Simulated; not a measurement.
# Bader charge of Si (e)

Cell A: Si (diamond, Fd-3m), 2 atoms in the cell, k-point mesh 10×10×10 on the run's own vectors. Conventional cell: a = b = c = 5.4697 Å, α = β = γ = 90.00°.

Cell B: SiO2 (quartz, P3₁21), 9 atoms in the cell, k-point mesh 12×12×6 on the run's own vectors. Conventional cell: a = b = 5.0172 Å, c = 5.5065 Å, α = β = 90.00°, γ = 120.00°.

Computed with an electronic-structure code (plane waves, PAW), its PAW set soft_1, cutoff 420 eV, 500 eV for r2SCAN. The structures are at rest with PBE; other levels are single points on them. Neutral cells; Fermi-Dirac smearing of at most 0.05 eV in the solids, energies taken to zero width. The lattices are those relaxed with PBE, so at other levels the solids can be strained, which adds to the spread. The structures are the rest points that the relaxations reached, not proven lowest. A dispersion term ran beside these levels; it doesn't touch the electrons. Electrons of density maxima off the nuclei are shared among the atoms. Mean over the atoms, with the range where they differ; positive means electrons lost.

```csv
cell,PBE,r2SCAN
A,0.00,0.00
B,3.30,?
```

Q: Complete the blanks.

A: 
- B, r2SCAN: 3.36

The program is a quantum-chemistry and plane-wave code.
